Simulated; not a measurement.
A bare Rh wire along [100], 45 atoms a period, stretched and compressed along its axis from its relaxed period of 3.765 Å, atoms relaxed at each length.

Computed with PBE (plane waves to 420 eV, PAW). Mesh 1×1×16. No spin polarisation, so a magnetic state wasn't tested. Isolated but for its images some 11 Å away. An idealised model, cut from the bulk lattice. It keeps the symmetry and period of its start, so it need not be a minimum against all distortions. Buckling under compression is shut out by symmetry and the short period. Energies are free energies at a Fermi–Dirac width of 0.05 eV, from the unstrained cell.

| strain (%) | energy (meV a period) | axial force (nN) |
|---|---|---|
| -3.0 | +402 | -11.35 |
| -1.5 | +101 | -5.80 |
| 0.0 | 0 | +0.05 |
| +1.5 | +101 | +5.64 |
| +3.0 | +397 | +11.13 |
| +6.0 | +1542 | +21.09 |

The slope of the force at zero strain is 380 nN.
